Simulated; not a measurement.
Where the default PAW files enter, the runs use the earlier of the program's two default sets.

# Evanescent states of SnS2 (P-3m1, CdI2 type, 3 atoms a cell, 22.6 Å³ an atom) along the normal of (001)

The numbers are results of r2SCAN (plane waves, PAW), not measurements.

The gap is the functional's own, uncorrected, and κ follows it; spin-orbit coupling is left out. Mid-gap means the computed energy nearest the middle.

Energies count from the valence-band top; κ is the least over a 12×12 mesh across the current.

| E (eV) | κ (1/Å) | where |
|---|---|---|
| 0.04 | 0.046 | Γ |
| 0.14 | 0.077 | Γ |
| 0.23 | 0.097 | Γ |
| 0.32 | 0.112 | Γ |
| 0.41 | [?] | Γ |
| 0.49 | [?] | Γ |
| 0.58 | [?] | Γ |
| 0.68 | [?] | Γ |
| 0.77 | [?] | Γ |
| 0.85 | 0.158 | Γ |
| 0.94 | [?] | Γ |
| 1.03 | [?] | Γ |
| 1.12 | 0.164 | Γ |
| 1.22 | 0.164 | Γ |
| 1.30 | 0.158 | off Γ |
| 1.40 | 0.132 | off Γ |
| 1.49 | 0.094 | off Γ |

### Question
Fill in the missing entries.

### Answer

- 0.41, κ (1/Å): 0.124
- 0.49, κ (1/Å): 0.134
- 0.58, κ (1/Å): 0.142
- 0.68, κ (1/Å): 0.149
- 0.77, κ (1/Å): 0.154
- 0.94, κ (1/Å): 0.161
- 1.03, κ (1/Å): 0.163
